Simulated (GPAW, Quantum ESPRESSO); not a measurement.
A GPAW input for a self-consistent single point of Cl (P1, 4 atoms in the cell) (DFT PBE, plane waves, GPAW PAW datasets PBE (gpaw-data 1.0.1)):

```python
from ase import Atoms
from ase.units import GPa
from gpaw import GPAW, PW, FermiDirac

atoms = Atoms(['Cl', 'Cl', 'Cl', 'Cl'],
              cell=[[2.195200, -3.057600, 0.000000],
                    [2.195200, 3.057600, 0.000000],
                    [0.000000, 0.000000, 8.094800]],
              positions=[[3.858003, 0.008696, 7.280738],
                         [2.718465, -0.007907, 3.219448],
                         [1.667590, -0.009965, 4.879902],
                         [0.536746, 0.009176, 0.809512]],
              pbc=True)

calc = GPAW(mode=PW(550),
            xc='PBE',
            kpts=(7, 7, 3),
            occupations=FermiDirac(0.02),
            nbands=-4,
            convergence={'forces': 0.001, 'bands': -2},
            symmetry={'symmorphic': False, 'tolerance': 0.0005},
            maxiter=150)

atoms.calc = calc

energy = atoms.get_potential_energy()
print('Energy (eV):', round(energy, 6))
forces = atoms.get_forces()
print('Forces (eV/Ang):')
print(forces.round(5))
stress = atoms.get_stress()
print('Stress (GPa, Voigt):', (stress / GPa).round(4))
```

Task: Give the Quantum ESPRESSO input for the same structure, mesh, smearing and functional.

Result: One input that does it (others would too):

```fortran
&control
  calculation = 'scf'
  prefix = 'scf'
  outdir = './tmp/'
  pseudo_dir = './'
  tprnfor = .true.
  tstress = .true.
/
&system
  ibrav = 0
  nat = 4
  ntyp = 1
  ecutwfc = 60
  occupations = 'smearing'
  smearing = 'fermi-dirac'
  degauss = 0.00147
/
&electrons
  conv_thr = 1.0d-10
  mixing_beta = 0.7
/
ATOMIC_SPECIES
Cl    35.4500  Cl.upf
CELL_PARAMETERS angstrom
   2.1952000000    -3.0576000000     0.0000000000
   2.1952000000     3.0576000000     0.0000000000
   0.0000000000     0.0000000000     8.0948000000
ATOMIC_POSITIONS crystal
Cl    0.8773140000    0.8801580000    0.8994340000
Cl    0.6204770000    0.6178910000    0.3977180000
Cl    0.3814560000    0.3781970000    0.6028440000
Cl    0.1207540000    0.1237550000    0.1000040000
K_POINTS automatic
7 7 3  0 0 0
```

Basis settings and potentials, where a program has them, do not carry over. This input uses DFT, PBE, plane waves, PseudoDojo standard norm-conserving (PBE) pseudopotentials.

The starting cell has typed, rounded lattice constants, without a prior relaxation at this level. Its atoms were displaced at random from the sites of space group no. 64. For this run, on top of that: lattice scaled by 0.98.
